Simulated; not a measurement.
Base system: Na3Sb (space group P6_3/mmc, No. 194; a = 5.3122 Å, c = 9.4529 Å). Axes: x lies along a and z along c of the hexagonal cell.

Level of theory: PBEsol (PAW, scalar-relativistic without spin-orbit coupling).

It is then changed as follows: the cell is scaled by 0.9700 in all directions; the atoms relax in the strained cell.

Predict the stress tensor and what it implies for the stiffness.

Stress of the strained cell less that of the base (GPa, compression positive):
```
   2.34    0.00    0.00
   0.00    2.34    0.00
   0.00    0.00    2.09
```

Then B = −ΔP/(ΔV/V₀) with ΔV/V₀ = -0.0873 gives secant stiffness values (nonlinear terms included at this strain): B (at held cell shape, above the free-shape value) ≈ 26 GPa.

As a check, the harmonic strain energy −½ V₀ Δσ:ε is 18 meV/atom; the computed energy rise is 16 meV/atom.

Stability against distortions was not tested.
